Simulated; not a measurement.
Start from VO$_{2}$ (space group C2/m, No. 12; ferromagnetic).

```xyz
12
Lattice="5.9319 -1.8485 0.0000 5.9319 1.8485 0.0000 -1.8463 0.0000 6.0427" Properties=species:S:1:pos:R:3 pbc="T T T"
V      7.7658     0.0000     1.7203
V      2.2517     0.0000     4.3225
V      5.8227     0.0000     4.2547
V      4.1948     0.0000     1.7880
O      7.5774     0.0000     0.0342
O      2.4401     0.0000     6.0085
O      7.8755     0.0000     3.9582
O      2.1420     0.0000     2.0846
O      5.9543     0.0000     2.2037
O      4.0632     0.0000     3.8390
O      9.7279     0.0000     1.8102
O      0.2896     0.0000     4.2325
```

Cartesian axes are those of the cell as printed.

All numbers come from an electronic-structure code, PBEsol, PAW, cutoff 420 eV, without spin-orbit coupling.

Before the change:

The magnetic state comes out as ferromagnetic and the largest site moment is 0.84 μB. The pressure is 0.0 GPa.

It is then changed as follows: tensor shear ε_xy = +2.79 % (engineering shear γ = 0.0558), atoms relaxed at fixed cell.

Question: What does the calculation give for the energy relative to the base after the change?

Answer: The energy grows by 6.1 meV/atom.

Question: What happens to the largest internal atomic displacement?

Answer: The largest internal atomic displacement comes out as 0.061 Å.

Question: What happens to the magnetic state?

Answer: The magnetic state is still ferromagnetic.

Question: What happens to the largest site moment?

Answer: The largest site moment is still 0.84 μB.

Question: What does the calculation give for the pressure after the change?

Answer: The pressure (mean of the normal stresses, compression positive) hardly moves (0.0 GPa against -0.1 GPa).

Other magnetic orders, which the real material may have, were not ruled out. Without a gap, meshes like the base's 9×9×6 leave anisotropic stresses uncertain by several tenths of a GPa, and small strain energies with them. The cells carry an imposed strain or load. Stability against distortions was not tested. No Hubbard U is applied, and correlation can decide whether such a compound is a metal.
